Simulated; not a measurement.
The reference is InN in the zinc blende structure (space group F-43m, No. 216; a = 5.0490 Å).

Calculations: PBE, without spin-orbit coupling.

Base values:

```
Property      Result
--------  ----------
Band gap        zero
Density   6.65 g/cm³
```

One thing is altered: Ga takes the place of In on all its sites; the structure is relaxed again.

Question: How does this affect the band gap and density?

Answer: The band gap becomes 1.54 eV (base: zero); the density decreases by 0.74 g/cm³ (6.65 g/cm³ → 5.91 g/cm³).

Whether these cells are dynamically stable was not tested. All final runs are without spin polarisation. This is not the structure that GaN has at room temperature and ambient pressure. This is not the structure that InN has at room temperature and ambient pressure. The zero or small gap of InN can change with the level of theory.
